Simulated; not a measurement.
A calculation on CaV₂O₆ (C2/m, No. 12) returned equilibrium volume per atom 13.73 Å³/atom, formation enthalpy -2.847 eV/atom.

Which level of theory produced these numbers?
A. LDA
B. r²SCAN+rVV10
C. r²SCAN-D4
D. PBEsol

C, r²SCAN-D4

The others give: LDA 13.12 Å³/atom, -2.882 eV/atom; r²SCAN+rVV10 13.42 Å³/atom, -2.843 eV/atom; PBEsol 14.72 Å³/atom, -2.654 eV/atom.

Unless a cell is named, each level is at its own relaxed cell (LDA 13.12, PBEsol 14.72, r²SCAN-D4 13.73, r²SCAN+rVV10 13.42 Å³/atom).

The crystal itself was run without spin with LDA, r²SCAN+rVV10, PBEsol, r²SCAN-D4.

Caveats: the relaxation could not lower the start's symmetry, so the cell can be a saddle point above a distorted one (LDA, r²SCAN+rVV10, PBEsol, r²SCAN-D4). With r²SCAN-D4, a distance in the relaxed cell lies near a switch of the dispersion term, which can move the cell. The program's density-functional and Hartree–Fock values are scalar-relativistic unless marked +SOC, with PAW data made under PBE.
